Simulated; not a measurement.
**CrN, pressure series**

The parent structure is CrN (space group Pmmn, No. 59; a = 2.965 Å, b = 4.013 Å, c = 2.811 Å; antiferromagnetic (moments cancel)).

Cell and atoms are relaxed at each pressure.

Method: PBEsol, PAW, 420 eV (no SOC).

```
pressure (GPa)  volume per atom (Å³/atom)
--------------  -------------------------
0                                   8.364
0.3                                 8.356
0.7                                 8.344
1.5                                 8.320
3                                       ?
5                                   8.220
7.5                                 8.152
10                                  8.087
```

Fit the third-order Birch–Murnaghan form P(V) = (3B₀/2)[(V₀/V)^(7/3) − (V₀/V)^(5/3)]·[1 + (3/4)(B₀′ − 4)((V₀/V)^(2/3) − 1)] (squares taken in P) to the rows shown and predict the withheld row.

Least squares on the printed values gives V₀ = 8.365 Å³/atom, B₀ = 277 GPa, B₀′ = 4.0; this predicts 8.276 Å³/atom, and the run gives 8.276 Å³/atom, in agreement.

The magnetic state is the one reached from the starting moments; the real material's order can differ, and small cells can't hold many antiferromagnetic ones. Load acts through the strain it causes; cell and atoms are relaxed under it. Whether these cells are dynamically stable was not tested. No other phases were tried under pressure. Seeded moments were not kept for the base.
